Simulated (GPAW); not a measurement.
# GPAW run on YN (Fm-3m, 2 atoms in the cell): self-consistent single point

Method: PBE, GPAW PAW datasets PBE (gpaw-data 1.0.1) (plane waves; GPAW).

The input file:

```python
from ase import Atoms
from ase.units import GPa
from gpaw import GPAW

atoms = Atoms(['Y', 'N'],
              cell=[[0.000000, 2.489492, 2.489492],
                    [2.489492, 0.000000, 2.489492],
                    [2.489492, 2.489492, 0.000000]],
              scaled_positions=[[0.000000, 0.000000, 0.000000],
                                [0.500000, 0.500000, 0.500000]],
              pbc=True)

calc = GPAW(mode={'name': 'pw', 'ecut': 900},
            xc='PBE',
            kpts=(11, 11, 11),
            occupations={'name': 'methfessel-paxton', 'width': 0.1, 'order': 0},
            nbands=-4,
            convergence={'forces': 0.001, 'bands': -2},
            symmetry={'symmorphic': False, 'tolerance': 0.0005},
            maxiter=120)

atoms.calc = calc

energy = atoms.get_potential_energy()
print('Energy (eV):', round(energy, 6))
forces = atoms.get_forces()
print('Forces (eV/Ang):')
print(forces.round(5))
stress = atoms.get_stress()
print('Stress (GPa, Voigt):', (stress / GPa).round(4))
```

Output, abridged:

```
Input parameters:
  convergence: {bands: -2,
                forces: 0.001}
  kpts: [11 11 11]
  maxiter: 120
  mode: {ecut: 900,
         name: pw}
  nbands: -4
  occupations: {name: methfessel-paxton,
                order: 0,
                width: 0.1}
  symmetry: {symmorphic: False,
             tolerance: 0.0005}
  xc: PBE

species:
  Y:
    name: Yttrium
    Z: 39.0
    valence: 11
    core: 28
    charge: 0.0
    file: Y.PBE.gz

    # Using partial waves for Y as LCAO basis

  N:
    name: Nitrogen
    Z: 7.0
    valence: 5
    core: 2
    charge: 0.0
    file: N.PBE.gz

    # Using partial waves for N as LCAO basis

Reference energy: -93573.105437  # eV

Spin-paired calculation

Convergence criteria:
 Maximum [total energy] change in last 3 cyles: 0.0005 eV / valence electron
 Maximum integral of absolute [dens]ity change: 0.0001 electrons / valence electron
 Maximum integral of absolute [eigenst]ate change: 4e-08 eV^2 / valence electron
 Maximum change in the atomic [forces] across last 2 cycles: 0.001 eV/Ang OR
Maximum error relative to the maximum force is below inf
 Maximum number of scf [iter]ations: 120

Symmetries present (total): 48
Symmetries with fractional translations: 0
1331 k-points: 11 x 11 x 11 Monkhorst-Pack grid
56 k-points in the irreducible part of the Brillouin zone
       k-points in crystal coordinates                weights
   0:     0.00000000    0.00000000    0.00000000          1/1331
   1:     0.09090909    0.09090909    0.00000000          6/1331
   2:     0.09090909    0.09090909    0.09090909          8/1331
   [... 7 lines left out ...]
          ...
  55:     0.45454545    0.45454545    0.45454545          8/1331

Wave functions: Plane wave expansion
  Cutoff energy: 900.000 eV
  Number of coefficients (min, max): 1876, 1917
  Pulay-stress correction: 0.000000 eV/Ang^3 (de/decut=0.000000)

Occupation numbers: Methfessel-Paxton:
  width: 0.1000  # eV
  order: 0

Eigensolver

Densities:
  Coarse grid: 25*25*25 grid
  Fine grid: 50*50*50 grid
  Total Charge: 0.000000

Density mixing:
  Method: separate
  Backend: pulay
  Linear mixing parameter: 0.05
  old densities: 5
  Damping of long wavelength oscillations: 50

Hamiltonian:
  XC and Coulomb potentials evaluated on a 50*50*50 grid
  External potential:
    NoExternalPotential

XC parameters: PBE with 2 nearest neighbor stencil

Number of atoms: 2
Number of atomic orbitals: 17
Number of bands in calculation: 12
Number of valence electrons: 16
Bands to converge: 10

Density initialized from atomic densities
  12 bands from LCAO basis set

Atomic positions and initial magnetic moments

Positions:
   0 Y      0.000000    0.000000    0.000000    ( 0.0000,  0.0000,  0.0000)
   1 N      2.489492    2.489492    2.489492    ( 0.0000,  0.0000,  0.0000)

Unit cell:
           periodic     x           y           z      points  spacing
  1. axis:    yes    0.000000    2.489492    2.489492    25     0.1150
  2. axis:    yes    2.489492    0.000000    2.489492    25     0.1150
  3. axis:    yes    2.489492    2.489492    0.000000    25     0.1150

  Lengths:   3.520673   3.520673   3.520673
  Angles:   60.000000  60.000000  60.000000

Effective grid spacing dv^(1/3) = 0.1255

     iter     time        total  log10-change:
                         energy   eigst   dens  force
iter:   1 --:--:--   -18.606494   +0.32
iter:   2 --:--:--   -17.906740   -0.81  -0.84
iter:   3 --:--:--   -16.553045   -0.03  -0.91
iter:   4 --:--:--   -16.572952   -1.13  -1.30
iter:   5 --:--:--   -16.580833   -1.17  -1.37
iter:   6 --:--:--   -16.567963   -1.07  -1.87
iter:   7 --:--:--   -16.567442   -1.92  -2.35
iter:   8 --:--:--   -16.563619c  -2.40  -2.36
iter:   9 --:--:--   -16.561775c  -2.76  -2.37
iter:  10 --:--:--   -16.561940c  -3.12  -2.49
iter:  11 --:--:--   -16.560921c  -2.73  -2.46
iter:  12 --:--:--   -16.560793c  -3.51  -3.04
iter:  13 --:--:--   -16.560792c  -3.62  -3.79
iter:  14 --:--:--   -16.560792c  -3.92  -4.31c
iter:  15 --:--:--   -16.560792c  -3.98  -4.39c
iter:  16 --:--:--   -16.560792c  -4.33  -4.52c
iter:  17 --:--:--   -16.560792c  -4.58  -4.56c
iter:  18 --:--:--   -16.560792c  -4.87  -4.75c
iter:  19 --:--:--   -16.560792c  -5.34  -4.67c
   [... 6 lines left out ...]
iter:  26 --:--:--   -16.560792c  -6.50  -5.16c
iter:  27 --:--:--   -16.560792c  -6.82  -5.29c
iter:  28 --:--:--   -16.560792c  -7.21  -6.05c
iter:  29 --:--:--   -16.560792c  -7.25  -6.24c
iter:  30 --:--:--   -16.560792c  -7.28  -6.26c
iter:  31 --:--:--   -16.560792c  -7.56c -6.34c
iter:  32 --:--:--   -16.560792c  -7.61c -6.37c -26.62c

Converged after 32 iterations.

Dipole moment: (-0.000000, -0.000000, 0.000000) |e|*Ang

Energy contributions relative to reference atoms: (reference = -93573.105437)

Kinetic:         +9.291089
Potential:      -10.662737
External:        +0.000000
XC:             -15.049170
Entropy (-ST):   -0.000021
Local:           -0.139964
SIC:             +0.000000
--------------------------
Free energy:    -16.560803
Extrapolated:   -16.560792

Showing only first 2 kpts
 Kpt  Band  Eigenvalues  Occupancy
  0     6      7.88096    1.97564
  0     7      7.88097    1.97563
  0     8     10.95116    0.00000
  0     9     10.95116    0.00000

  1     6      7.72274    1.99999
  1     7      7.72275    1.99999
  1     8     10.60582    0.00000
  1     9     11.42691    0.00000

Fermi level: 8.04015

Gap: 0.336 eV
Transition (v -> c):
  (s=0, k=0, n=7, [0.00, 0.00, 0.00]) -> (s=0, k=50, n=8, [0.45, 0.45, 0.00])
Direct/indirect transitions are different
Direct gap: 0.775 eV
Transition at: (s=0, k=50, n=7, [0.45, 0.45, 0.00])
Energy (eV): -16.560792

Forces in eV/Ang:
  0 Y     0.00000   -0.00000    0.00000
  1 N    -0.00000    0.00000    0.00000

Stress tensor:
     0.044647    -0.000000     0.000000
    -0.000000     0.044647     0.000000
     0.000000     0.000000     0.044647
Stress (GPa, Voigt): [ 7.1532  7.1532  7.1532  0.      0.     -0.    ]
```

The run converged in 32 iterations. GPAW prints stress with tension positive.

At such cutoffs GPAW's stress carries a finite-basis (Pulay) error, which enters relaxed cells too; its log prints stress with tension positive.

The starting cell comes from a database of computed structures (which also holds hypothetical and non-ambient phases and stackings), without a prior relaxation at this level. Its lattice was rescaled by a random factor within 2.5 % of one.

Cost on one core of a shared machine: roughly 40 s.
